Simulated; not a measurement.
Bond-angle distributions (per cent of the angles at each element, bins of 10°) of a relaxed model of amorphous Si40Ge8 at 2.79 g/cm³. The numbers are results of PBE, scalar-relativistic without spin-orbit coupling (plane waves to 420 eV, PAW), not measurements.

The cell was made by melting and quenching with the CHGNet potential and then relaxed with DFT. The hot cell started wider than the set density and was brought back towards it in steps. It is the lowest in DFT energy of 2 quenches. It is a model cell: composition and starting density were chosen by hand, and all elements were melted together. No dispersion term was used. A short ab initio anneal came between quench and relaxation. Its density started from a set value of 2.73 and ended at 2.79 g/cm³. The quench (nominally 100 K/ps over its main leg) was far faster than any real one, so the model tends to hold more defects than a real film. One small periodic cell is one sample of the glass; other quenches scatter about these values. The volume was free in the relaxation, at fixed shape. Stress components on the final sampling reach 3.8 GPa. On a 2×2×2 Γ-centred mesh force components of up to 0.30 eV/Å stay, since the relaxation ran on one k-point at (1/4, 1/4, 1/4).

Cut-offs for bonds: Si-Si 2.68 Å, Si-Ge 2.74 Å, Ge-Ge 2.78 Å.

| angle (°) | at Si | at Ge |
|---|---|---|
| 50-60 | 1 | 2 |
| 60-70 | 3 | 0 |
| 70-80 | 2 | 7 |
| 80-90 | 12 | 5 |
| 90-100 | 15 | 21 |
| 100-110 | 25 | 26 |
| 110-120 | 19 | 14 |
| 120-130 | 12 | 12 |
| 130-140 | 6 | 5 |
| 140-150 | 2 | 5 |
| 150-160 | 0 | 2 |
| 160-170 | 1 | 0 |
| 170-180 | 0 | 0 |

They go with these counts of neighbours within the cut-offs, cation contacts included: Si mean 4.1, most often 4; Ge mean 3.8, most often 4.
